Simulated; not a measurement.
A 65-atom cell of F interstitial in rock-salt MgO, charge −1, off equilibrium (a step of a relaxation). Computed with PBE, PAW (plane waves to 420 eV). 2×2×2 shifted k-points, no spin polarisation. The relaxation began from host sites, with small random moves. Other starts of this defect can end lower.

```
65
Lattice="8.507 0.000 0.000 0.000 8.507 0.000 0.000 0.000 8.507" Properties=species:S:1:pos:R:3 pbc="T T T"
Mg    -0.061    -0.059    -0.060
Mg    -0.051     2.186     2.186
Mg     2.184    -0.062     2.182
Mg     2.186     2.184    -0.049
O     -0.205    -0.211     2.341
O     -0.205     2.336    -0.206
O      2.342    -0.208    -0.204
O      2.331     2.335     2.329
Mg    -0.024    -0.029     4.280
Mg    -0.024     2.156     6.360
Mg     2.159    -0.026     6.362
Mg     2.157     2.154     4.275
O     -0.007    -0.009     6.374
O     -0.006     2.137     4.263
O      2.138    -0.009     4.262
O      2.139     2.135     6.376
Mg    -0.026     4.277    -0.027
Mg    -0.027     6.357     2.157
Mg     2.158     4.279     2.156
Mg     2.157     6.358    -0.027
O     -0.007     4.263     2.138
O     -0.007     6.373    -0.008
O      2.138     4.262    -0.008
O      2.139     6.371     2.138
Mg     0.005     4.267     4.269
Mg     0.005     6.366     6.368
Mg     2.127     4.266     6.369
Mg     2.126     6.367     4.270
O     -0.002     4.292     6.344
O     -0.002     6.341     4.295
O      2.135     4.291     4.294
O      2.134     6.342     6.344
Mg     4.281    -0.028    -0.025
Mg     4.277     2.154     2.156
Mg     6.361    -0.027     2.158
Mg     6.360     2.156    -0.025
O      4.264    -0.009     2.138
O      4.264     2.137    -0.006
O      6.374    -0.009    -0.008
O      6.377     2.135     2.138
Mg     4.269     0.002     4.268
Mg     4.269     2.124     6.368
Mg     6.368     0.004     6.367
Mg     6.369     2.124     4.269
O      4.294    -0.005     6.343
O      4.292     2.132     4.292
O      6.343    -0.005     4.294
O      6.344     2.132     6.343
Mg     4.270     4.267     0.004
Mg     4.271     6.366     2.126
Mg     6.369     4.267     2.126
Mg     6.369     6.365     0.004
O      4.294     4.291     2.134
O      4.296     6.341    -0.003
O      6.345     4.292    -0.003
O      6.344     6.341     2.134
Mg     4.258     4.256     4.258
Mg     4.258     6.378     6.380
Mg     6.380     4.255     6.379
Mg     6.381     6.378     4.258
O      4.258     4.255     6.380
O      4.258     6.378     4.257
O      6.381     4.255     4.257
O      6.381     6.379     6.380
F      1.058     1.055     1.062
```

Problem. Which atoms (counted from 1) feel the largest forces, and how much energy is released by the end of this relaxation?

Solution. 
```json
[
 {"atom": "Mg1", "Fx": "0.40", "Fy": "0.39", "Fz": "0.40", "size (eV/Å)": "0.69"},
 {"atom": "Mg2", "Fx": "0.38", "Fy": "-0.40", "Fz": "-0.40", "size (eV/Å)": "0.68"},
 {"atom": "Mg4", "Fx": "-0.40", "Fy": "-0.40", "Fz": "0.37", "size (eV/Å)": "0.68"},
 {"atom": "Mg3", "Fx": "-0.39", "Fy": "0.40", "Fz": "-0.39", "size (eV/Å)": "0.68"}
]
```
Relaxation lowers the energy by 0.054 eV.
